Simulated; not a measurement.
What biaxial strain −0.42 %, plane normal [111], relaxed out of plane does to InSb

The reference is InSb in the zinc blende structure (space group F-43m, No. 216; a = 6.635 Å). Axes: x, y, z lie along the cube axes.

Now apply this change: biaxial strain −0.42 %, plane normal [111], relaxed out of plane (Cartesian); in-plane vectors clamped, the third vector and the atoms free.

All numbers come from Kohn–Sham DFT with the PBE functional, run with PAW and 420 eV plane waves, without spin-orbit coupling. k-mesh 12×12×12 (Γ-centred); smearing 0.05 eV (Fermi–Dirac).

```csv
quantity,base,changed,shift
space group,F-43m (No. 216),R3m (No. 160),–
energy relative to the base (free energy F),0 meV/atom,+0.3 meV/atom,+0.3 meV/atom
"pressure (mean of the normal stresses, compression positive)",0.0 GPa,0.2 GPa,+0.2 GPa
band gap,zero,zero,–
out-of-plane strain (rough),–,+0.23 %,–
mean in-plane stress (compression positive) (rough),–,+0.3 GPa,–
```

Final structure (turned so that z lies along the plane normal):

```xyz
2
Lattice="4.6720 0.0000 0.0000 2.3360 4.0461 0.0000 2.3360 -1.3487 3.8398" Properties=species:S:1:pos:R:3 pbc="T T T"
In     0.0000     0.0000     0.0039
Sb     4.6720     0.0000     2.8759
```

Without a gap, meshes like the base's 12×12×12 leave anisotropic stresses uncertain by several tenths of a GPa, and small strain energies with them. Spin-orbit coupling, missing from the scalar runs, can matter with Sb. Stability against distortions was not tested. All final runs are without spin polarisation. A zero or small gap of InSb can be the functional's error rather than a property of the material.
